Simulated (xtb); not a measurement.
xtb 6.7.1, GFN2-xTB: Pt(hfac)2, 29 atoms. The geometry is a generated start, not checked to be a minimum at this level.

```json
{
  "method": "GFN2-xTB",
  "--acc": "1 (default)",
  "--etemp (K)": "300 (default)",
  "detailed input (--input)": "none: ANC optimiser, Lindh (1995) Hessian, microcycle=20, maxdispl=1.0, hlow=0.01 (default)",
  "basis_functions": "116",
  "valence_electrons": "160"
}
```

```xyz
29

Pt    -0.0014    -0.0002    -0.0247
F     -0.6677     4.4761    -1.0472
C     -1.4695     4.0302    -0.0817
F     -2.6778     4.5539    -0.2954
F     -1.0271     4.5257     1.0769
C     -1.4850     2.4847    -0.0444
C     -2.7262     1.8547     0.0108
C     -2.8492     0.4645     0.0384
C     -4.3014    -0.0609     0.0890
F     -4.3576    -1.3738     0.2562
F     -4.9852     0.5080     1.0893
F     -4.9517     0.2372    -1.0428
O     -1.9547    -0.4149     0.0111
O     -0.3380     1.9684    -0.0537
H     -3.6234     2.4519     0.0292
F      0.6590    -4.4870    -0.9987
C      1.4701    -4.0312    -0.0454
F      2.6758    -4.5593    -0.2643
F      1.0366    -4.5131     1.1228
C      1.4848    -2.4849    -0.0260
C      2.7259    -1.8537     0.0084
C      2.8490    -0.4634     0.0149
C      4.3016     0.0620     0.0446
F      4.3600     1.3749     0.2130
F      5.0009    -0.5078     1.0343
F      4.9356    -0.2335    -1.0967
O      1.9546     0.4161    -0.0191
O      0.3384    -1.9713    -0.0286
H      3.6236    -2.4533     0.0297
```

Charge 0 and multiplicity 1 are set for this test and not shown to be the ground state.

The structure is relaxed from this start with --opt LEVEL for the levels crude, sloppy, loose, lax, normal, tight, vtight, extreme, once each. Up to the end of the extreme run atoms move by at most 1.1 Å along an axis.

Q: Which level is enough to come within 5 meV of the tightest end point?

A: normal: 59 cycles against 76, ending 0.65 meV above.

| level | cycles | energy above the extreme run (meV) | gradient norm (eV/Å) |
|---|---|---|---|
| crude | 1 | 23 | 0.17 |
| sloppy | 1 | 23 | 0.17 |
| loose | 1 | 23 | 0.17 |
| lax | 2 | 23 | 0.075 |
| normal | 59 | 0.65 | 0.018 |
| tight | 71 | under 0.01 | 0.0023 |
| vtight | 71 | under 0.01 | 0.0023 |
| extreme | 76 | — | 0.0017 |
